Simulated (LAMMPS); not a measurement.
Pressure dependence of liquid Al at 1210 K, started from the melt.

All values are model results, not measurements: classical MD, pair style meam, file MoCoNiVFeAlCr_2nn.meam; code LAMMPS.

| P (GPa) | state | volume | coordination number | self-diffusion coefficient of Al (not corrected for cell size) |
|---|---|---|---|---|
| 0 | liquid | 19.547 ± 0.008 Å³/atom | 11.3 (counted to 3.74 Å) | (8.5 ± 0.2) × 10^-5 cm²/s |
| 2 | liquid | 18.495 ± 0.005 Å³/atom | 12.7 (counted to 3.86 Å) | (7.4 ± 0.2) × 10^-5 cm²/s |
| 5 | liquid | 17.443 ± 0.002 Å³/atom | 12.0 (counted to 3.66 Å) | (5.7 ± 0.2) × 10^-5 cm²/s |

The coordination numbers are counted to a different distance in each row (each run's own first minimum of g(r)), so their rise and fall shows no trend with pressure.

Caution (rows at 2 and 5 GPa): a run this short can hold a crystal over, or a liquid under, the potential's own melting point, which these runs don't give.

Estimate the isothermal bulk modulus at zero pressure. A parabola P(ln V) through the three points gives −dP/d ln V = 29 GPa at zero pressure.

States go by the mean squared displacement: a species diffuses where it passes 1.5 Å², still rises and gives D over 1e-6 cm²/s; a crystal has left its structure where atoms lie 0.35 Å off their sites on average or a cubic box changes its shape by 3 %, or the axial ratios of another lie 8 % off the starting cell's, which the potential's own relaxation can also do.

Errors of D are the spread over four groups of atoms in one short run; a floor of about 5 %, a picked value, is safer.

The ± values are statistical; the model's systematic error is not in them.
